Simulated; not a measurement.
## Ca(OH)2 with two functionals, pressure 45 GPa

Base system: Ca(OH)2 (space group P-3m1, No. 164; a = 3.623 Å, c = 5.001 Å; layered).

(Cell as relaxed with PBE.)

Levels (PAW): PBE (420 eV, no spin-orbit coupling); PBEsol (420 eV, no SOC).

Each level relaxes its own structure.

```json
[
 {"base": "volume per atom", "PBE": "11.37 Å³", "PBEsol": "10.47 Å³"},
 {"base": "lattice parameter a", "PBE": "3.623 Å", "PBEsol": "3.561 Å"},
 {"base": "band gap", "PBE": "4.09 eV", "PBEsol": "4.19 eV"}
]
```

Modification: a hydrostatic pressure of 45 GPa.

| quantity | PBE | PBEsol |
|---|---|---|
| hole mass | 1.3 mₑ (at K) | [?] |
| band gap | 4.84 eV | [?] |
| lattice parameter a | 3.241 Å | [?] |
| smallest direct gap | 5.68 eV | [?] |

What does PBEsol give?


- hole mass, PBEsol: 1.2 mₑ (at K)
- band gap, PBEsol: 4.57 eV
- lattice parameter a, PBEsol: 3.200 Å
- smallest direct gap, PBEsol: 5.45 eV

PBE's band gap lies 0.27 eV above PBEsol's; PBE's lattice parameter a lies 0.041 Å above PBEsol's (1.3 %); PBE's smallest direct gap lies 0.23 eV above PBEsol's. Neither level is exact; PBEsol is the comparison here, not a measurement.

Load acts through the strain it causes; cell and atoms are relaxed under it. Effective masses come from finite differences of ±0.01 Å⁻¹. No phonon test of stability was made. Competing high-pressure phases were not computed. No dispersion term is included, though the crystal is made of layers, chains or molecules, so its spacings can come out too wide.
